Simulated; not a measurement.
**BaTe: response to strain**

The parent structure is BaTe in the rock salt structure (space group Fm-3m, No. 225).

```
CELL_PARAMETERS angstrom
      0.00000     3.47069     3.47069
      3.47069     0.00000     3.47069
      3.47069     3.47069     0.00000
ATOMIC_POSITIONS crystal
  Ba 0.00000 0.00000 0.00000
  Te 0.50000 0.50000 0.50000
```

Cartesian axes are those of the cell as printed.

Strains are applied to the cell and any free atomic positions relax; under biaxial strain the out-of-plane vector relaxes too.

Level of theory: Kohn–Sham DFT with the PBEsol functional, run with PAW and 420 eV plane waves, no spin-orbit coupling.

| biaxial strain, plane normal [001], relaxed out of plane (%) | out-of-plane strain (%) |
|---|---|
| -3 | 0.68 |
| -2.5 | 0.57 |
| -2 | 0.46 |
| -1.5 | ? |
| -1 | 0.23 |
| -0.5 | 0.12 |
| 0 | 0.00 |

### Question
Fit ε⊥ = −νε + γε² (strains in %) to the rows shown and predict the withheld row.

### Answer
Least squares on the printed values gives ν = 0.24 (the biaxial Poisson response) and γ = -0.003 (largest residual 0.00 %); this predicts 0.35 %, and the run gives 0.34 %, in agreement.

Whether these cells are dynamically stable was not tested.
